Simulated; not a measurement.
Do the adsorption energies of H and CH3 scale? For each surface (with the area an adsorbate) the lowest of the starts that converged, where the adsorbate stayed whole; H against ½ H2(g), CH3 against CH4(g) − ½ H2(g). The surfaces are a random draw of metallic hosts. Thin slabs; no dispersion, zero-point or thermal terms. A negative adsorption energy means that the adsorbate is more stable on the surface than in its reference.

The numbers are results of PBE (plane waves to 420 eV, PAW), not measurements.

| surface | E_ads(H) (eV) | E_ads(CH3) (eV) |
|---|---|---|
| fcc Ni, ferromagnetic (111), 21 Å² | -0.56 | 0.59 |
| hcp Ti (0001), 30 Å² | -1.09 | -0.28 |
| bcc Ta (110), 31 Å² | -0.97 | ? |
| fcc Pt (111), 27 Å² | -0.46 | 0.48 |
| bcc Mo (110), 28 Å² | -0.75 | 0.03 |
| fcc Cu (100), 26 Å² | -0.15 | 1.00 |
| fcc Pd (111), 27 Å² | -0.62 | 0.72 |

### Question
Fit a straight line y = a·x + b by least squares to the 6 complete rows (x: E_ads(H) (eV); y: E_ads(CH3) (eV)).

### Answer
the means are x̄ = -0.6050 and ȳ = 0.4233; Σ(x − x̄)² = 0.48655 and Σ(x − x̄)(y − ȳ) = 0.67180, so a = 1.381 and b = ȳ − a·x̄ = 1.259. The largest residual is 0.317.

### Question
What does the line predict for the withheld row, bcc Ta (110), 31 Å², and what did the calculation give?

### Answer
the line gives -0.08; the calculation gave -0.07, a miss of 0.01, far smaller than the fitted rows' scatter (residuals up to 0.317), so such close agreement is partly luck.
